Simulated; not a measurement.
# 1T (CdI2-type) MgBr2

These are r²SCAN-D4 (PAW) values and carry that method's errors.

Settings: plane-wave cutoff 500 eV, 12×12×6 k mesh (along the axes of the cell as run), gaussian smearing 0.02 eV, scalar-relativistic PAW data made under PBE.

Cell: relaxed at this level.

```
Property                             Value
---------------------------  -------------
equilibrium volume per atom  26.93 Å³/atom
lattice constant a                 3.835 Å
c axis length                      6.341 Å
```

The computed numbers hold no vibrational or temperature effects.
